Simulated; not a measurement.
**Effect of biaxial strain +1.45 %, plane normal [001], relaxed out of plane on Ge2Sb2Te5**

The parent structure is Ge$_{2}$Sb$_{2}$Te$_{5}$ in the Petrov stacking, one of several proposed layer orders, with Ge rather than Sb in the cation layers next to the van der Waals gap (space group P-3m1, No. 164; a = 4.2133 Å, c = 17.6894 Å). Axes: x lies along a and z along c of the hexagonal cell.

Now apply this change: tensile biaxial strain of 1.45 % in the plane normal to [001], as in epitaxy on a mismatched substrate; the out-of-plane cell vector and the atoms relax.

Computed with r2SCAN+rVV10 (PAW; 500 eV plane waves; no spin-orbit coupling). k-mesh 13×13×3 (Γ-centred); smearing 0.05 eV (Fermi–Dirac).

- Volume per atom = 30.59 Å³ (base 30.22 Å³)
- Space group = P-3m1 (No. 164) (base P-3m1 (No. 164))
- Shortest interatomic distance = 2.827 Å (base 2.808 Å)
- Pressure (mean of the normal stresses, compression positive) = -0.7 GPa (base 0.0 GPa)
- Band gap = 0.01 eV, too small to tell from zero at this smearing (base zero, bands overlap slightly)
- Out-of-plane strain = -1.63 % (rough)
- Mean in-plane stress (compression positive) = -1.1 GPa (rough)

Final structure (turned so that z lies along the plane normal):

```yaml
crystal:
  lattice:
    - [4.27437, 0.00000, 0.00000]
    - [2.13719, 3.70172, 0.00000]
    - [0.00000, 0.00000, 17.40044]
  atoms:
    - { symbol: Te, position: [0.00000, 0.00000, 0.00000] }
    - { symbol: Sb, position: [0.66667, 0.66667, 0.11420] }
    - { symbol: Sb, position: [0.33333, 0.33333, 0.88580] }
    - { symbol: Te, position: [0.33333, 0.33333, 0.21269] }
    - { symbol: Te, position: [0.66667, 0.66667, 0.78731] }
    - { symbol: Ge, position: [0.00000, 0.00000, 0.33593] }
    - { symbol: Ge, position: [0.00000, 0.00000, 0.66407] }
    - { symbol: Te, position: [0.66667, 0.66667, 0.41514] }
    - { symbol: Te, position: [0.33333, 0.33333, 0.58486] }
```

Without a gap, meshes like the base's 13×13×3 leave anisotropic stresses uncertain by several tenths of a GPa, and small strain energies with them. With Sb and Te present, leaving out spin-orbit coupling can change the band edges. Whether these cells are dynamically stable was not tested. All final runs are without spin polarisation. A zero or small gap of Ge2Sb2Te5 can be the functional's error rather than a property of the material.
